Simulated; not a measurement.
**Effect of pressure −1 GPa on Sn**

Base system: Sn (space group I4_1/amd, No. 141; a = 5.8862 Å, c = 3.1837 Å).

Perturbation: hydrostatic tension (pressure −1 GPa).

Calculations: Kohn–Sham DFT with the r2SCAN functional, run with PAW and 500 eV plane waves, no spin-orbit coupling. k-mesh 17×17×17 (Γ-centred); smearing 0.05 eV (Fermi–Dirac).

- Volume per atom: 28.11 Å³ (base 27.58 Å³)
- Density: 7.01 g/cm³ (base 7.15 g/cm³)
- c/a ratio: 0.543 (base 0.541)
- Shortest interatomic distance: 3.065 Å (base 3.049 Å)
- Enthalpy H = E + PV relative to the base's energy: -0.17 eV/atom
- Band gap: zero (base zero)

Cost of the whole job for the changed cell (relaxation, final SCF and bands): very roughly 4 core-minutes.

Load acts through the strain it causes; cell and atoms are relaxed under it. No phonon test of stability was made.
